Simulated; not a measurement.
Consider a (0001) superlattice of 6 layers of ZnSe and 6 of CdSe (both in the wurtzite type), in-plane lattice that of ZnSe strained by -1 %; the cell holds Zn6Se12Cd6 (ZnSe held in this type, which need not be the stable form).

The numbers are results of PBE (plane waves to 420 eV, PAW), not measurements. Spin–orbit coupling is left out; PBE gaps are too small against experiment. Its k-point mesh 9×9×1, Fermi–Dirac width 0.01 eV.

Q: Predict its period and gap.

A: 
```
Property                                                                                Result
-----------------------------------------------------------------------  ---------------------
period                                                                                 43.07 Å
in-plane lattice vector                                                                4.007 Å
strain of bulk ZnSe held on this lattice, in plane and along the normal  -1.00 %, then +0.55 %
strain of bulk CdSe held on this lattice, in plane and along the normal  -8.57 %, then +7.31 %
PBE gap of the superlattice over the mesh and listed points off it                     0.13 eV
slope of the mean potential energy in ZnSe                                      +3.0 MV/cm × e
slope of the mean potential energy in CdSe                                      -2.6 MV/cm × e
```
